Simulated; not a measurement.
The structure below was relaxed with the program, PBEsol, PAW, cutoff 420 eV, scalar-relativistic without spin-orbit coupling, at pressure 18 GPa.

```
CELL_PARAMETERS angstrom
      0.00000     2.18971     2.18971
      2.18971     0.00000     2.18971
      2.18971     2.18971     0.00000
ATOMIC_POSITIONS crystal
  N  0.25000 0.25000 0.25000
  Ga 0.00000 0.00000 0.00000
```

Find the space group and the Wyckoff positions.

Space group F-43m (No. 216); a = b = c = 4.379 Å, α = β = γ = 90.00°

| atom | site | symmetry | x | y | z |
|---|---|---|---|---|---|
| N | 4c | -43m | 0.2500 | 0.2500 | 0.2500 |
| Ga | 4a | -43m | 0.0000 | 0.0000 | 0.0000 |

Describe the coordination.

The crystal has 8 atoms in its conventional cell. Cell: a = b = c = 4.3794 Å, α = β = γ = 90.00°. N sees 4 Ga at 1.896 Å (tetrahedral). Ga sees 4 N at 1.896 Å (tetrahedral). (Neighbours: up to the widest gap in distance over summed covalent radii, below 1.35, at either atom; cation-cation and far metal-metal contacts left out.)

Load acts through the strain it causes; cell and atoms are relaxed under it. Stability against distortions was not tested. Tetrahedral semiconductors of this kind turn to denser phases somewhere between about 1 and 50 GPa; those were not computed, so compressed cells here can lie past the real transition. The cell was made from GaN in the zinc blende structure (space group F-43m, No. 216) by this change: pressure 18 GPa. This is not the structure that GaN has at room temperature and ambient pressure.
